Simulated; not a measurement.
Consider this model of amorphous indium oxide (In20O30).

```
CELL_PARAMETERS angstrom
      9.06019    -0.01110     0.25916
     -0.01110     8.74689     0.10319
      0.25916     0.10319     9.03530
ATOMIC_POSITIONS crystal
  In 0.69106 0.03971 0.59758
  In 0.41335 0.75066 0.45375
  In 0.16653 0.81834 0.17630
  In 0.11208 0.46372 0.33498
  In 0.88578 0.96289 0.92007
  In 0.18273 0.22814 0.00136
  In 0.32066 0.73804 0.84404
  In 0.92847 0.58328 0.01700
  In 0.69032 0.68082 0.75718
  In 0.55432 0.91781 0.02908
  In 0.49865 0.52655 0.16215
  In 0.40314 0.40195 0.72959
  In 0.32993 0.05827 0.67715
  In 0.02272 0.74245 0.59441
  In 0.38099 0.14114 0.32161
  In 0.98346 0.34995 0.71410
  In 0.75129 0.25759 0.24058
  In 0.00933 0.10337 0.43624
  In 0.79757 0.79150 0.31531
  In 0.65356 0.30516 0.90690
  O  0.77637 0.81629 0.08589
  O  0.92741 0.31632 0.37116
  O  0.21638 0.28038 0.21578
  O  0.77943 0.04596 0.37113
  O  0.06696 0.01433 0.04466
  O  0.38059 0.93370 0.20735
  O  0.46547 0.62117 0.66502
  O  0.16916 0.65955 0.00304
  O  0.79428 0.77964 0.55241
  O  0.29453 0.62006 0.29893
  O  0.48518 0.97650 0.50436
  O  0.22274 0.15913 0.49671
  O  0.59252 0.67307 0.32277
  O  0.99085 0.35871 0.94834
  O  0.92635 0.73196 0.82075
  O  0.76199 0.45097 0.74893
  O  0.70656 0.11955 0.04038
  O  0.21704 0.26398 0.76776
  O  0.05328 0.87677 0.38330
  O  0.97426 0.63299 0.23767
  O  0.67775 0.92251 0.80632
  O  0.09037 0.51251 0.57011
  O  0.53223 0.31674 0.30388
  O  0.36136 0.97151 0.89195
  O  0.51756 0.68545 0.96285
  O  0.54226 0.21132 0.70214
  O  0.42903 0.37373 0.96621
  O  0.23609 0.82289 0.63851
  O  0.91343 0.11798 0.67384
  O  0.72458 0.44987 0.08713
```

Methods: PBE, scalar-relativistic without spin-orbit coupling; r2SCAN, scalar-relativistic without spin-orbit coupling; HSE06, scalar-relativistic without spin-orbit coupling; PBE0, scalar-relativistic without spin-orbit coupling. Neutral PBE cell, which sets geometry, pressure and energy: sampling: a 2×2×2 Γ-centred mesh; Fermi-Dirac width 0.02 eV; no spin polarisation. Exact exchange is cut at the faces of this 9 Å cell, which leaves hybrid gaps a finite-size error.

The cell was made by melting and quenching with the CHGNet potential and then relaxed with DFT. O atoms were pushed apart during the dynamics, to hinder bonds among them. The hot cell started wider than the set density and was brought back towards it in steps. It is the lowest in DFT energy of 2 quenches. It is a model cell: composition and starting density were chosen by hand, and all elements were melted together. No dispersion term was used. Cooling ran many orders faster than in experiment, which tends to leave more defects and strain. One small periodic cell is one sample of the glass; other quenches scatter about these values. Volume and shape were free in the relaxation.

Question: Give the pressure, the energy against reference phases and the spacing of the highest filled and lowest empty levels.

Answer: 
```yaml
Pressure on a 2×2×2 Γ-centred mesh: 0.02 GPa
Largest force and stress component on that mesh (the relaxation ran on the zone centre alone): 0.12 eV/Å and 0.2 GPa
Energy relative to bixbyite In2O3 (lowest mix at this level among the phases computed, not always the ambient ones): 0.177 eV/atom
Level gap on a 2×2×2 Γ-centred mesh (PBE): 0.41 eV
Level gap at the zone centre (PBE): 0.45 eV
Level gap at the zone centre (r2SCAN): 0.87 eV
Level gap at the zone centre (HSE06): 1.87 eV
Level gap at the zone centre (PBE0): 2.60 eV
Distance between the nearest levels spread over more than a fifth of the atoms or a third of the atoms of their main element (six at least) (PBE, zone centre): 0.59 eV
```

Question: At PBE and the zone centre, how localised are the states just below and above the Fermi level (participation number: the atoms over which a state spreads)?

Answer: The highest filled state is spread over 9.2 atoms' worth, largest on O44, with weights by element (charge in smoothed Voronoi cells) O 0.95, In 0.05. The lowest empty state is spread over 47.6 atoms' worth, largest on In12, with weights by element (charge in smoothed Voronoi cells) O 0.57, In 0.43.

At PBE the levels at the filled edge of the gap are localised (band-tail or defect states).

Bonds are counted up to In-In 3.12 Å, In-O 2.74 Å, O-O 1.58 Å. Two cations that share two anions don't count as bonded, nor two that share one unless they lie closer than In-In 3.04 Å.
